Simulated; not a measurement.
Structure of liquid or glassy (it is in mid-quench) alumina (Al36O54) (periodic cell): The frame is taken from the quench, at a set temperature of 1350 K (mean kinetic temperature of the ramp that ends there 1347 K), run with the CHGNet potential and a short-range wall. O atoms were pushed apart under 1.9 Å during the dynamics, to hinder bonds among them. The volume is set by the preparation, not predicted. It is a model cell: composition and starting density were chosen by hand, and all elements were melted together. The stretch lasted under a few ps.

```
Al2O3
1.0
    9.73920     0.00000     0.00000
    0.00000     9.73920     0.00000
    0.00000     0.00000     9.73920
Al O
36 54
Direct
  0.02808   0.88383   0.26386
  0.27433   0.10880   0.39370
  0.14069   0.33808   0.50410
  0.53142   0.68758   0.97754
  0.33900   0.57118   0.72848
  0.92332   0.51103   0.55310
  0.77697   0.06621   0.40419
  0.18971   0.22323   0.00951
  0.07376   0.48743   0.79737
  0.84351   0.81364   0.01396
  0.71008   0.15720   0.92373
  0.11055   0.94838   0.96613
  0.93705   0.60029   0.28137
  0.75501   0.36296   0.34832
  0.71187   0.24348   0.65285
  0.08928   0.76816   0.76398
  0.20952   0.65157   0.04127
  0.43242   0.64525   0.26970
  0.32738   0.93251   0.16624
  0.79453   0.46340   0.03121
  0.61580   0.90796   0.14360
  0.40111   0.83260   0.68219
  0.65247   0.64680   0.52809
  0.20258   0.41780   0.23945
  0.55803   0.17562   0.23249
  0.18469   0.03257   0.68832
  0.42318   0.27376   0.72658
  0.43266   0.02140   0.92037
  0.79997   0.66802   0.77404
  0.94394   0.20157   0.16719
  0.43739   0.40982   0.46047
  0.64619   0.91552   0.63239
  0.93897   0.81722   0.54025
  0.23751   0.82271   0.45825
  0.00527   0.21296   0.74938
  0.46102   0.38075   0.97477
  0.50295   0.98595   0.75437
  0.48706   0.24693   0.56814
  0.58805   0.33250   0.30923
  0.02780   0.47735   0.40183
  0.40873   0.42043   0.81218
  0.08951   0.86809   0.61922
  0.91882   0.52364   0.90443
  0.30721   0.71890   0.58955
  0.39619   0.07892   0.25871
  0.90933   0.94971   0.41417
  0.10500   0.32625   0.87641
  0.25317   0.86846   0.82233
  0.06470   0.05112   0.83439
  0.60270   0.46772   0.01941
  0.81792   0.29208   0.03759
  0.47309   0.88734   0.04691
  0.59287   0.23807   0.81144
  0.11211   0.52592   0.12944
  0.34218   0.48829   0.31745
  0.97315   0.63681   0.67231
  0.10212   0.15050   0.57403
  0.31898   0.34216   0.07243
  0.31269   0.99120   0.55087
  0.02608   0.37566   0.65912
  0.73086   0.96569   0.02724
  0.70530   0.57178   0.68651
  0.28816   0.40440   0.60561
  0.83713   0.63151   0.45798
  0.79540   0.34955   0.53044
  0.15845   0.97868   0.35128
  0.97767   0.80824   0.88937
  0.79317   0.83710   0.65135
  0.37921   0.61246   0.06693
  0.56628   0.55593   0.41184
  0.64451   0.02358   0.29417
  0.25140   0.05640   0.02609
  0.16431   0.82688   0.10202
  0.72876   0.70563   0.94004
  0.10601   0.25753   0.16936
  0.91281   0.74744   0.16506
  0.06859   0.72748   0.40909
  0.98050   0.00717   0.14354
  0.19304   0.61789   0.84133
  0.84099   0.16449   0.78014
  0.52223   0.16707   0.04577
  0.26262   0.29190   0.37717
  0.31154   0.15057   0.81017
  0.54510   0.80032   0.55668
  0.68462   0.07813   0.55738
  0.57842   0.73644   0.19645
  0.35819   0.79351   0.32008
  0.85792   0.21259   0.32063
  0.47577   0.69195   0.79079
  0.82951   0.47393   0.21525
```

All values below come from PBE, scalar-relativistic without spin-orbit coupling (plane waves to 420 eV, PAW). Sampling: the zone centre alone; Fermi-Dirac width 0.1 eV; no spin polarisation.

Q: What static pressure (without the ions' kinetic part) does the frame have on this sampling and cutoff?

A: 4.70 GPa

Q: Give the DFT forces beside those of the CHGNet potential, and the mean absolute difference of the components.

A: 
| atom | Fx | Fy | Fz | Fx CHGNet | Fy CHGNet | Fz CHGNet |
|---|---|---|---|---|---|---|
| Al1 | -0.77 | -0.73 | 1.13 | -0.75 | -0.69 | 1.18 |
| Al2 | 0.46 | -1.24 | 1.03 | 0.17 | -0.88 | 1.28 |
| Al3 | -0.61 | -0.16 | 2.05 | -0.46 | -0.23 | 1.76 |
| Al4 | 0.52 | -1.64 | 0.76 | 0.61 | -1.38 | 0.81 |
| Al5 | 1.40 | 0.04 | -0.87 | 1.12 | -0.02 | -0.99 |
| Al6 | -0.61 | -2.96 | 0.15 | -0.48 | -2.88 | 0.16 |
| Al7 | 1.42 | -0.27 | -0.22 | 1.37 | -0.12 | -0.06 |
| Al8 | 1.74 | 3.18 | -1.11 | 1.29 | 2.78 | -0.98 |
| Al9 | -3.25 | -1.85 | 2.83 | -2.95 | -1.59 | 2.19 |
| Al10 | 1.60 | 1.51 | 1.09 | 1.53 | 1.57 | 1.02 |
| Al11 | 1.06 | 0.87 | 2.05 | 1.05 | 0.79 | 1.74 |
| Al12 | 0.07 | -0.89 | 1.63 | -0.25 | -0.63 | 1.35 |
| Al13 | 2.00 | 1.40 | 0.60 | 1.88 | 1.09 | 0.63 |
| Al14 | 1.07 | 1.32 | -0.07 | 1.24 | 1.29 | 0.10 |
| Al15 | -1.90 | -1.53 | 0.08 | -1.68 | -1.48 | 0.17 |
| Al16 | 2.78 | -0.92 | -0.67 | 2.40 | -0.66 | -0.76 |
| Al17 | -1.48 | -0.60 | 0.57 | -1.61 | -0.50 | 0.45 |
| Al18 | 2.43 | -1.90 | -0.56 | 2.32 | -1.98 | -0.45 |
| Al19 | -1.78 | -0.34 | 1.90 | -1.31 | -0.19 | 1.55 |
| Al20 | -0.83 | 1.56 | -0.50 | -0.63 | 1.71 | -0.45 |
| Al21 | 0.86 | -0.80 | 4.57 | 0.86 | -0.99 | 4.19 |
| Al22 | 1.30 | 2.15 | 1.44 | 1.03 | 2.08 | 1.13 |
| Al23 | 0.99 | 0.97 | 0.97 | 0.80 | 0.82 | 1.16 |
| Al24 | -0.06 | -2.51 | -2.66 | -0.11 | -2.34 | -2.59 |
| Al25 | -2.83 | -0.92 | -0.99 | -2.52 | -0.82 | -0.71 |
| Al26 | 1.86 | -0.82 | 0.05 | 1.64 | -0.62 | 0.04 |
| Al27 | -1.32 | -3.05 | -0.72 | -1.31 | -2.80 | -0.62 |
| Al28 | -2.25 | 2.65 | -1.15 | -1.92 | 2.30 | -1.05 |
| Al29 | 3.99 | 1.76 | 3.46 | 3.55 | 1.60 | 2.95 |
| Al30 | -1.45 | -1.73 | -1.54 | -1.26 | -1.76 | -1.64 |
| Al31 | 0.15 | -1.52 | -1.37 | 0.26 | -1.42 | -0.82 |
| Al32 | -2.32 | 4.90 | 0.99 | -2.54 | 4.72 | 1.02 |
| Al33 | -0.01 | -0.89 | -3.07 | 0.14 | -0.97 | -2.68 |
| Al34 | -1.70 | 0.89 | -0.77 | -1.56 | 0.87 | -0.48 |
| Al35 | 2.42 | 0.01 | 0.87 | 2.56 | -0.01 | 0.51 |
| Al36 | 0.02 | -0.99 | 2.25 | -0.44 | -1.17 | 1.71 |
| O37 | 2.04 | -2.65 | 0.18 | 1.85 | -2.73 | 0.18 |
| O38 | 1.48 | 2.44 | -2.50 | 1.55 | 2.21 | -2.44 |
| O39 | -1.24 | -1.89 | -0.17 | -1.34 | -1.83 | -0.21 |
| O40 | 1.86 | -3.05 | 0.83 | 1.75 | -2.89 | 0.76 |
| O41 | -0.31 | 3.25 | 1.00 | -0.28 | 3.22 | 0.97 |
| O42 | 0.14 | 1.73 | 0.50 | 0.11 | 1.36 | 0.78 |
| O43 | -1.23 | 0.63 | -0.83 | -1.06 | 0.82 | -0.89 |
| O44 | -1.39 | -3.75 | 0.86 | -1.34 | -3.38 | 0.86 |
| O45 | -0.07 | 0.14 | 0.69 | -0.15 | 0.06 | 0.57 |
| O46 | -0.81 | -1.44 | -0.18 | -0.89 | -1.36 | -0.25 |
| O47 | 0.01 | -1.90 | 0.75 | 0.10 | -1.67 | 0.80 |
| O48 | -0.54 | 0.68 | -0.35 | -0.56 | 0.27 | -0.17 |
| O49 | -0.72 | 2.28 | -1.63 | -0.53 | 2.05 | -1.67 |
| O50 | 2.32 | 2.11 | -0.22 | 2.35 | 1.95 | -0.30 |
| O51 | 0.30 | -5.89 | 0.00 | 0.20 | -5.63 | -0.02 |
| O52 | -3.32 | 0.97 | -2.72 | -3.12 | 0.84 | -2.70 |
| O53 | 1.19 | 0.56 | -1.14 | 1.35 | 0.63 | -0.87 |
| O54 | -0.45 | 2.32 | 0.59 | -0.52 | 2.30 | 0.56 |
| O55 | 1.70 | 3.80 | 0.46 | 1.32 | 3.23 | 0.60 |
| O56 | 1.40 | 1.01 | 1.78 | 1.17 | 0.83 | 1.86 |
| O57 | -0.42 | 2.25 | 0.81 | -0.50 | 2.33 | 0.78 |
| O58 | -0.44 | -0.24 | 0.22 | -0.43 | -0.13 | 0.19 |
| O59 | 0.45 | -0.96 | 0.31 | 0.56 | -0.87 | 0.15 |
| O60 | -1.18 | 2.34 | -2.30 | -1.14 | 2.02 | -2.14 |
| O61 | 1.56 | 1.17 | -2.32 | 1.40 | 1.10 | -2.19 |
| O62 | -2.96 | -3.21 | -3.62 | -2.47 | -2.68 | -3.30 |
| O63 | 0.04 | 2.83 | -0.31 | 0.00 | 2.62 | -0.28 |
| O64 | -2.54 | 2.17 | -1.68 | -2.50 | 2.16 | -1.49 |
| O65 | -0.37 | 1.19 | 0.14 | -0.26 | 1.11 | 0.11 |
| O66 | 1.13 | -0.87 | -1.46 | 1.40 | -0.87 | -1.54 |
| O67 | -0.71 | 0.97 | 1.78 | -0.71 | 0.85 | 1.64 |
| O68 | 2.74 | -2.36 | 1.91 | 2.97 | -2.24 | 1.77 |
| O69 | 1.06 | 1.29 | -0.05 | 0.92 | 1.20 | -0.08 |
| O70 | -2.34 | -1.17 | 0.35 | -2.22 | -1.16 | -0.04 |
| O71 | -0.12 | -0.25 | -2.28 | -0.15 | -0.13 | -1.99 |
| O72 | 1.30 | -2.27 | 1.55 | 1.35 | -2.35 | 1.59 |
| O73 | 1.72 | -1.03 | -0.13 | 1.77 | -1.02 | -0.13 |
| O74 | -2.63 | -0.31 | -0.61 | -2.57 | -0.32 | -0.61 |
| O75 | -0.09 | 0.48 | 0.21 | 0.12 | 0.51 | 0.31 |
| O76 | 0.01 | -0.07 | 1.78 | 0.09 | -0.20 | 1.75 |
| O77 | -0.19 | 1.90 | -2.01 | -0.14 | 1.99 | -2.01 |
| O78 | -0.50 | 2.36 | -2.90 | -0.45 | 2.27 | -2.66 |
| O79 | -0.38 | -0.37 | 0.03 | -0.21 | -0.20 | 0.33 |
| O80 | -3.16 | 0.85 | -0.48 | -3.32 | 0.73 | -0.36 |
| O81 | 2.21 | -0.76 | -1.18 | 2.27 | -0.67 | -1.13 |
| O82 | -1.29 | -2.69 | 0.90 | -0.92 | -2.25 | 0.62 |
| O83 | 0.93 | 0.18 | -0.75 | 0.53 | 0.24 | -0.62 |
| O84 | 0.64 | -1.05 | -1.04 | 0.64 | -1.04 | -0.90 |
| O85 | 1.25 | 0.50 | 0.42 | 1.24 | 0.19 | 0.39 |
| O86 | 1.78 | -0.30 | -1.22 | 1.59 | -0.33 | -1.39 |
| O87 | -1.87 | 1.88 | -0.73 | -2.04 | 2.05 | -0.63 |
| O88 | -1.17 | -0.54 | 0.57 | -1.23 | -0.55 | 0.53 |
| O89 | -0.99 | -0.30 | 1.69 | -0.76 | -0.29 | 1.80 |
| O90 | -0.79 | 0.09 | 0.33 | -0.87 | 0.12 | 0.29 |
(forces in eV/Å)
Mean absolute difference 0.150 eV/Å against an r.m.s. DFT component of 1.64 eV/Å.
